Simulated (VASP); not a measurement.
ZnSe: stress against strain

ZnSe (zinc blende, F-43m, 23.569 Å³/atom and stress up to 0.15 GPa in the relaxed cell, cube axes along x, y and z) under an equal strain ε along x and y, with z held. PBE in VASP (plane waves, PAW), 480 eV, 10×10×10 Γ-centred mesh, Gaussian smearing 0.05 eV; ions are relaxed, or left where forces stay under 0.02 eV/Å, within the symmetry of each cell. Stress is positive for a compressed cell.

Here s stands for strain and y for stress xx.

```csv
strain (%),stress xx (GPa)
-3.00,?
-1.50,2.18
-1.00,1.47
-0.50,0.79
0.00,0.15
0.50,-0.47
1.00,-1.06
1.50,-1.63
```

Q: Using a straight line, estimate the missing y at s = -3.00 from the other rows, showing the fit.

A: Means: s 0, y 0.204. About the means, the sum of products is -8.8750 and the sum of squares of s is 7.0000; the slope is their ratio. Least squares gives y = 0.204 - 1.2679·s. Residuals (row less fit): 0.074, -0.002, -0.048, -0.054, -0.040, 0.004, 0.068; standard error 0.058 (degrees of freedom: 5). The slope gives the elastic constants C11 + C12 = 127 ± 2 GPa (± standard error of the fit, which holds the terms cut off). At the withheld row, y = 0.204 - 1.2679 × (-3.0) = 4.008 GPa. The calculation gives 4.49 GPa, 0.482 GPa above the prediction (7.9 % of the range of y in the table). The row lies outside the fitted rows, so this is an extrapolation. From the scatter of the fitted rows alone, a prediction at this place has a standard error of 0.091 GPa, so the miss is 5.3 times that.

A polynomial of degree 2 through the 12 other runs of the series gives 4.47 there, so most of the miss is curvature that the fit leaves out. Rows are the converged runs of the series near zero and its far end, less any whose ions stayed unrelaxed beside relaxed ones; series whose fitted rows scatter by over a few per cent of the range, as at a crossing or softening among them, aren't shown in this form. Most that stay on the fit to the last digits aren't either.
